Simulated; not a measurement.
Structures of equal composition on the (111)B surface of zinc-blende GaAs (As plane on top): 2x2 O adatom at H3; 2x2 O adatom at T4. The slabs share one bottom face, and each structure is named by its start. These are constructed structures in small cells; real faces may alloy, dewet or reconstruct in larger ones, and not all known structures of the face are among them. Slabs of about 14 Å with all that they carry, Fermi-Dirac smearing of 0.025 eV. Bottom of the slabs: H caps. Relaxed from the named starts with such symmetry as they have, on meshes of like density; energies extrapolated to zero smearing; no spin-orbit coupling, no U. Spin-polarised runs, if any, are marked in brackets, and their order is one that fits the cell; the others ran without spin. Where a second, spin-polarised start was run, the lower counts.

Host crystal: zinc-blende GaAs, with a band gap (PBE, scalar-relativistic without spin-orbit coupling).

Level of theory: PBE (plane waves to 420 eV, PAW).

Problem. Rank these by energy per 1x1 cell (lowest first), as PBE gives it.

Solution. 2x2 O adatom at T4 (0.000 eV (2 As–O bonds formed) [spin, 0.3 μB a cell], no gap over 0.04 eV on the mesh), 2x2 O adatom at H3 (0.125 eV (1 As–Ga bonds broke) [spin start, no net moment], no gap over 0.04 eV on the mesh)
